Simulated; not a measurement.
**How the band gap of Tl2Se (model structure, from the fluorite type, Fm-3m, No. 225) moves with the method**

No measured value is used here.

```
level (code)              value (eV)
-------------------  ---------------
LDA                    0.03
PBE+SOC     0.12 (indirect)
PBEsol+SOC  0.09 (indirect)
r²SCAN+SOC  0.26 (indirect)
HSE06                  0.69
```

Computed values are for a static lattice. Levels without +SOC have no spin–orbit coupling; where heavier elements are present it shifts gaps, mostly down, and can invert bands.  All gaps are read on the k mesh of the run alone and can be too large, so the 0.03 eV under LDA may be no gap at all. HSE06 was run on a coarser mesh (6×6×6) than the other levels (14×14×14), and a hybrid on a coarse mesh can overstate a small gap or open a false one. Values are at the PBEsol cell. Cutoffs and k meshes differ between the levels. The program's density-functional and Hartree–Fock values are scalar-relativistic unless marked +SOC, with PAW data made under PBE.

A model structure was made by putting elements into a prototype or built by hand; it is no filed structure, need not be a known phase, and can be a saddle point held by its symmetry.

The program is a quantum-chemistry and plane-wave code.
